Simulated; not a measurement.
Si (diamond structure), cut as [110] wire, round, 2.91 nm across, 4 periods a cell, H-ended. Cell contents Si504H120; atoms relaxed. Basis: localised support functions (accuracy medium) on a full density matrix. k-points: zone centre alone; occupations: fixed; spin polarisation not allowed. No spin-orbit coupling.

 The period along the axis is held at the bulk value.

What electronic structure (gap or metallic character, levels against vacuum) does PBE, support functions at accuracy medium on the grid of 420 eV give?


* **electronic character**: not metallic
* **gap at the zone centre of the supercell (an upper bound where the edges lie off it)**: 0.91 eV
* **depth of the highest filled level under the vacuum level**: 4.80 eV
* **depth of the lowest empty level under the vacuum level**: 3.89 eV
* **weight of the highest filled level on the ending and the atoms that carry it**: 0.06
* **weight of the lowest empty level on the ending and the atoms that carry it**: 0.04
* **change of bonding against the cut**: none
* **number of neighbours within 2.834 Å (ending not counted)**: 2 for 8 atoms, 3 for 104 atoms, 4 for 392 atoms
* **mean Si-Si distance (least to greatest)**: 2.365 Å (2.338 to 2.425)
